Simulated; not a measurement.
The starting structures come from a database of crystals and need not be the phases stable at ambient conditions.

Evanescent states of ZnGeO₃ (R-3, not sure to be the ambient phase, 10 atoms a cell, 10.1 Å³ an atom, -5 GPa at this level) along the normal of (100)

Method: r2SCAN (plane waves, PAW).

No gap correction and no spin-orbit coupling.

Energies count from the valence-band top; κ is the least over a 6×4 mesh across the current.

```json
[
 {"E (eV)": "0.07", "κ (1/Å)": "0.142", "where": "off Γ"},
 {"E (eV)": "0.23", "κ (1/Å)": "0.193", "where": "off Γ"},
 {"E (eV)": "0.38", "κ (1/Å)": "0.222", "where": "off Γ"},
 {"E (eV)": "0.53", "κ (1/Å)": "0.233", "where": "Γ"},
 {"E (eV)": "0.68", "κ (1/Å)": "0.237", "where": "Γ"},
 {"E (eV)": "0.82", "κ (1/Å)": "[?]", "where": "Γ"},
 {"E (eV)": "0.97", "κ (1/Å)": "[?]", "where": "Γ"},
 {"E (eV)": "1.12", "κ (1/Å)": "[?]", "where": "Γ"},
 {"E (eV)": "1.27", "κ (1/Å)": "[?]", "where": "Γ"},
 {"E (eV)": "1.43", "κ (1/Å)": "0.237", "where": "Γ"},
 {"E (eV)": "1.57", "κ (1/Å)": "[?]", "where": "Γ"},
 {"E (eV)": "1.73", "κ (1/Å)": "[?]", "where": "Γ"},
 {"E (eV)": "1.88", "κ (1/Å)": "[?]", "where": "Γ"},
 {"E (eV)": "2.02", "κ (1/Å)": "[?]", "where": "Γ"},
 {"E (eV)": "2.17", "κ (1/Å)": "[?]", "where": "Γ"},
 {"E (eV)": "2.33", "κ (1/Å)": "0.178", "where": "Γ"},
 {"E (eV)": "2.48", "κ (1/Å)": "0.158", "where": "Γ"},
 {"E (eV)": "2.62", "κ (1/Å)": "0.133", "where": "Γ"},
 {"E (eV)": "2.77", "κ (1/Å)": "0.097", "where": "Γ"},
 {"E (eV)": "2.92", "κ (1/Å)": "0.018", "where": "Γ"}
]
```

Question: What belongs in the gaps?

Answer: 
- 0.82, κ (1/Å): 0.240
- 0.97, κ (1/Å): 0.241
- 1.12, κ (1/Å): 0.241
- 1.27, κ (1/Å): 0.240
- 1.57, κ (1/Å): 0.232
- 1.73, κ (1/Å): 0.226
- 1.88, κ (1/Å): 0.217
- 2.02, κ (1/Å): 0.207
- 2.17, κ (1/Å): 0.194
